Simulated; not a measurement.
## AlAs (R3m): band-edge transport data

Input:

```
AlAs
1.0
    0.04238     2.83869     2.83869
    2.83869     0.04238     2.83869
    2.83869     2.83869     0.04238
Al As
1 1
Direct
  0.00116   0.00116   0.00116
  0.24884   0.24884   0.24884
```

These are PBE with spin-orbit coupling, rigid bands (plane waves, PAW) values and carry that method's errors. Condition of this run: biaxial stress in (111) of 2.4 GPa (compression positive) (the target of the relaxation). Cell: cell and atoms relaxed with PBEsol, then loaded as said.

| Property | Value |
|---|---|
| band gap | 1.24 eV |
| electron conductivity mass (300 K, dilute) | 0.33 mₑ |
| hole conductivity mass (300 K, dilute) | 0.47 mₑ |
| effective density of states N_c (300 K) | 1.7e19 cm⁻³ |
| effective density of states N_v (300 K) | 9.5e18 cm⁻³ |
| density-of-states mass, electrons | 0.79 mₑ |
| density-of-states mass, holes | 0.52 mₑ |
| Seebeck coefficient, n-type 1e19 cm⁻³, 300 K | -266 μV/K |
| best n-type power factor at 300 K for τ = 10 fs (along a cubic axis; densities from 1e16 to 1e21 cm⁻³ tried, whether or not they can be reached) | 8.3 μW/(cm·K²) at 1e20 cm⁻³ |
| Seebeck coefficient, p-type 1e19 cm⁻³, 300 K | 255 μV/K |

Rigid bands; masses and Seebeck coefficients take one relaxation time τ for all states and one kind of carrier; polarons and phonon drag are left out. Conductivity masses, Seebeck coefficients and the power factor are along the cubic axes x, y and z, which are equivalent here. Along [111], the stress-free normal of the loaded plane, electrons conduct better than along these and holes worse. Geometry: cell and atoms relaxed with PBEsol.
